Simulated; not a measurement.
An ideal cubic perovskite cell is held by its symmetry; such compounds can tilt or shift off centre at room temperature. The starting structures come from a database of crystals and need not be the phases stable at ambient conditions.

The first run of each system starts from parallel moments on all its atoms from V to Ni; any other order comes from its own run or couplings.

```
KMnF3
1.0
    4.18268     0.00000     0.00000
    0.00000     4.18268     0.00000
    0.00000     0.00000     4.18268
K Mn F
1 1 3
Cartesian
  2.09134   2.09134   2.09134
  0.00000   0.00000   0.00000
  2.09134   0.00000   0.00000
  0.00000   2.09134   0.00000
  0.00000   0.00000   2.09134
```

Space group of this cell: Pm-3m, cubic perovskite. The cell is taken as given; by PBEsol+U its mean pressure is 1.4 GPa.

Signs of the converged moments (0: under 0.4 μB), in the order of the atoms: 0 + 0 0 0.

Computed with PBEsol+U (plane waves, PAW).

Files: default PAW set, 420 eV.

Couplings at constrained moments on a 6×6×6 mesh, U_eff Mn 3.90 eV. Fermi-Dirac width 0.05 eV. 

The moments are then reversed from cell to cell at q = (0.5, 0.5, 0.5) of this cell's reciprocal vectors.

**Question.** How does the energy change, and is the new order stable?

**Answer.** It drops by 31 meV a cell of 5 atoms (meshes of like density). The new order is stable against small rotations, with a Tyablikov temperature of 78 K.
